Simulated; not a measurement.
Ag3SbS4 (model structure, started from the enargite type, Pmn2₁, No. 31, 16 atoms in the cell)

Computed with PBEsol+SOC (PAW).

Settings: plane-wave cutoff 520 eV, 4×4×4 k mesh, Fermi–Dirac smearing 0.01 eV, PAW data made under PBE.

Cell (relaxed with PBEsol):

```xyz
16
Lattice="7.9679 0.0000 0.0000 0.0000 6.9963 0.0000 0.0000 0.0000 6.6672" Properties=species:S:1:pos:R:3 pbc="T T T"
Ag     0.0000     5.9164     3.3219
Ag     3.9839     1.0799    -0.0117
Ag     1.9553     4.7261     0.0898
Ag     2.0286     2.2702     3.4235
Ag     6.0125     4.7261     0.0898
Ag     5.9393     2.2702     3.4235
Sb     0.0000     1.2129     0.0101
Sb     3.9839     5.7834     3.3437
S      0.0000     1.2401     2.3979
S      3.9839     5.7562     5.7315
S      0.0000     5.9784     5.8251
S      3.9839     1.0179     2.4915
S      2.0294     4.6288     2.5657
S      1.9546     2.3676     5.8993
S      5.9385     4.6288     2.5657
S      6.0133     2.3676     5.8993
```

```json
{
 "band_gap": "0.04 eV (indirect)",
 "smallest_direct_gap_on_the_k_points_sampled": "0.08 eV"
}
```

Note: the relaxation could raise the start's symmetry but not lower it, so the cell can be a saddle point.

The computed numbers hold no vibrational or temperature effects.

Computing time: very roughly 27 core-minutes.

A model structure was made by putting elements into a prototype or built by hand; it is no filed structure, need not be a known phase, and can be a saddle point held by its symmetry.
